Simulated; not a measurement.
The parent structure is AlN in the zinc blende structure (space group F-43m, No. 216; a = 4.403 Å). Axes: x, y, z lie along the cube axes.

Method: plane-wave PAW DFT at the PBE level (unnamed code 420 eV), no spin-orbit coupling.

Free-standing slabs (2 atom(s) a layer) normal to [110] with 15 Å of vacuum; in-plane cell held at bulk.

One change was made to it. Results:

The gap character is indirect, k = (0.182, 3/8, 0) in the run's primitive reciprocal basis → Γ; the band gap drops by 0.456 eV to 2.86 eV.

### Question
What was done to the base?
A. 2 layers
B. 1 layer
C. 5 layers
D. 3 layers

### Answer
A, 2 layers. For comparison, the band gap in the other runs: 1 layer gives 1.21 eV; 5 layers gives 2.28 eV; 3 layers gives 1.59 eV.

No phonon test of stability was made. This is not the structure that AlN has at room temperature and ambient pressure. k-point labels follow each cell's own Brillouin zone.
